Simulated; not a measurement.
Starting structure for H2S on the 1x1 (101) surface of anatase TiO2 (cut with top plane O), one in a 2x1 cell, started at the site 'top O #2'.

Host crystal: anatase TiO2, with a band gap (PBE, scalar-relativistic without spin-orbit coupling).

```yaml
crystal:
  lattice:
    - [7.59752, 0.00000, 0.00000]
    - [1.89938, 5.20899, 0.00000]
    - [0.00000, 0.00000, 28.50000]
  atoms:
    - { symbol: O, position: [0.14089, 0.43645, 0.33526] }
    - { symbol: O, position: [0.64089, 0.43645, 0.33526] }
    - { symbol: Ti, position: [0.06428, 0.74287, 0.36727] }
    - { symbol: Ti, position: [0.56428, 0.74287, 0.36727] }
    - { symbol: O, position: [0.28898, 0.84409, 0.35911] }
    - { symbol: O, position: [0.78898, 0.84409, 0.35911] }
    - { symbol: O, position: [0.46828, 0.12690, 0.38395] }
    - { symbol: O, position: [0.96828, 0.12690, 0.38395] }
    - { symbol: Ti, position: [0.19890, 0.20438, 0.38398] }
    - { symbol: Ti, position: [0.69890, 0.20438, 0.38398] }
    - { symbol: O, position: [0.11103, 0.55589, 0.41952] }
    - { symbol: O, position: [0.61103, 0.55589, 0.41952] }
    - { symbol: O, position: [0.21927, 0.12291, 0.45736] }
    - { symbol: O, position: [0.71927, 0.12291, 0.45736] }
    - { symbol: Ti, position: [0.13521, 0.45918, 0.48977] }
    - { symbol: Ti, position: [0.63521, 0.45918, 0.48977] }
    - { symbol: O, position: [0.36508, 0.53967, 0.49123] }
    - { symbol: O, position: [0.86508, 0.53967, 0.49123] }
    - { symbol: O, position: [0.04246, 0.83018, 0.50877] }
    - { symbol: O, position: [0.54246, 0.83018, 0.50877] }
    - { symbol: Ti, position: [0.27233, 0.91067, 0.51023] }
    - { symbol: Ti, position: [0.77233, 0.91067, 0.51023] }
    - { symbol: O, position: [0.18826, 0.24694, 0.54264] }
    - { symbol: O, position: [0.68826, 0.24694, 0.54264] }
    - { symbol: O, position: [0.29651, 0.81396, 0.58048] }
    - { symbol: O, position: [0.79651, 0.81396, 0.58048] }
    - { symbol: Ti, position: [0.20863, 0.16547, 0.61602] }
    - { symbol: Ti, position: [0.70863, 0.16547, 0.61602] }
    - { symbol: O, position: [0.43926, 0.24295, 0.61605] }
    - { symbol: O, position: [0.93926, 0.24295, 0.61605] }
    - { symbol: O, position: [0.11856, 0.52576, 0.64089] }
    - { symbol: O, position: [0.61856, 0.52576, 0.64089] }
    - { symbol: Ti, position: [0.34325, 0.62698, 0.63273] }
    - { symbol: Ti, position: [0.84325, 0.62698, 0.63273] }
    - { symbol: O, position: [0.26665, 0.93341, 0.66474] }
    - { symbol: O, position: [0.76665, 0.93341, 0.66474] }
    - { symbol: S, position: [0.11856, 0.52576, 0.72580] }
    - { symbol: H, position: [0.19441, 0.71198, 0.72930] }
    - { symbol: H, position: [0.28752, 0.33955, 0.72930] }
```

These are PBE with D3(BJ) dispersion (plane waves to 420 eV, PAW) values and carry that method's errors.

Slab: 39 atoms, 9.4 Å thick at the start under the adsorbate (thin: gaps and levels are the slab's own); k 3x4x1, smearing 0.01 eV, dipole-corrected; 14 atoms held, the rest relaxed; no symmetry held; no spin, no spin-orbit, no U. Held atoms (counted from 1): 1, 2, 3, 4, 5, 6, 7, 8, 9, 10, 11, 12, 13, 14.

Problem. Which atoms move most when this structure relaxes, how far, and what energy is gained?

Solution. the energy falls by 1.25 eV. At the end it is bonded to Ti. In D3-corrected PBE this state lies 0.03 eV over the lowest of the starts that converged ('over Ti at depth 1.4 Å'). Moves over a fifth of the largest (Å, atoms counted from 1):

| atom | Δx | Δy | Δz |
|---|---|---|---|
| H39 | -2.19 | -0.80 | -0.54 |
| S37 | -1.91 | -0.66 | -0.02 |
| H38 | -1.69 | -1.03 | 0.27 |

Path of the relaxation:

```tsv
step	E − E_final (eV)	largest force component (eV/Å)
1	1.251	2.618
4	0.432	0.285
7	0.316	0.123
10	0.193	0.131
12	0.108	0.282
15	0.031	0.245
18	0.003	0.095
22	0.000	0.021
```
